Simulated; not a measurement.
## How far PBE and r2SCAN part for BeO, uniaxial strain ε_yy = −3.33 %

The parent structure is BeO in the wurtzite structure (space group P6_3mc, No. 186; a = 2.712 Å, c = 4.405 Å). Axes: x lies along a and z along c of the hexagonal cell.

(Cell as relaxed with PBE.)

Levels (PAW): PBE (420 eV, spin-orbit coupling left out); r2SCAN (500 eV, no SOC).

Each level relaxes its own structure.

```json
[
 {"base": "volume per atom", "PBE": "7.01 Å³", "r2SCAN": "6.85 Å³"},
 {"base": "lattice parameter a", "PBE": "271.2 pm", "r2SCAN": "269.0 pm"},
 {"base": "band gap", "PBE": "7.45 eV", "r2SCAN": "8.55 eV"}
]
```

Now apply this change: the cell is compressed by 3.33 % along y with no lateral relaxation, atoms relaxed at fixed cell.

```tsv
quantity	PBE	r2SCAN
stress (xx, yy, zz, yz, xz, xy; compression positive)	(4.60, 15.26, 2.84, 0.00, 0.00, 0.00) GPa	(4.96, 16.51, 2.99, 0.00, 0.00, 0.00) GPa
valence-band top at Γ (three highest levels, from the VBM)	0.00, -0.19, -0.20 eV	0.00, -0.20, -0.22 eV
gap character	direct at Γ	direct at Γ
```

The two agree on the gap character. Neither level is exact; r2SCAN is the comparison here, not a measurement.

Stability against distortions was not tested. k-point labels follow each cell's own Brillouin zone.
